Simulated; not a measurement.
**CaO, response to strain**

Start from CaO in the rock salt structure (space group Fm-3m, No. 225; a = 4.767 Å). Axes: x, y, z lie along the cube axes.

Strains are applied to the cell and any free atomic positions relax; under biaxial strain the out-of-plane vector relaxes too.

Calculations: plane-wave PAW DFT at the PBEsol level (unnamed code 420 eV), without spin-orbit coupling.

Notes on the quantities. in-plane stress: mean in-plane stress (compression positive).

| variant | band gap | in-plane stress | electron mass |
|---|---|---|---|
| base | 3.54 eV | – | 1.4 mₑ along k, 0.42 mₑ across (at X) |
| biaxial strain −2.50 %, plane normal [111], relaxed out of plane | 3.46 eV | +6.7 GPa | – |
| biaxial strain −2.08 %, plane normal [111], relaxed out of plane | 3.48 eV | +5.5 GPa | 1.4 mₑ along k, 0.41 mₑ across (at X) |
| biaxial strain −1.67 %, plane normal [111], relaxed out of plane | 3.49 eV | +4.3 GPa | 1.4 mₑ along k, 0.41 mₑ across (at X) |
| biaxial strain −1.25 %, plane normal [111], relaxed out of plane | 3.51 eV | +3.2 GPa | 1.4 mₑ along k, 0.41 mₑ across (at X) |
| biaxial strain −0.42 %, plane normal [111], relaxed out of plane | 3.53 eV | +1.0 GPa | 1.4 mₑ along k, 0.42 mₑ across (at X) |
| biaxial strain +0.42 %, plane normal [111], relaxed out of plane | 3.53 eV | -1.0 GPa | 1.4 mₑ along k, 0.42 mₑ across (at X) |
| biaxial strain +0.83 %, plane normal [111], relaxed out of plane | 3.52 eV | -2.0 GPa | 1.4 mₑ along k, 0.42 mₑ across (at X) |
| biaxial strain +1.25 %, plane normal [111], relaxed out of plane | 3.51 eV | -2.9 GPa | 1.4 mₑ along k, 0.43 mₑ across (at X) |
| biaxial strain +2.50 %, plane normal [111], relaxed out of plane | 3.47 eV | -5.6 GPa | – |

Effective masses come from finite differences of ±0.01 Å⁻¹. Along k means along the line from Γ to the band edge. No phonon test of stability was made.
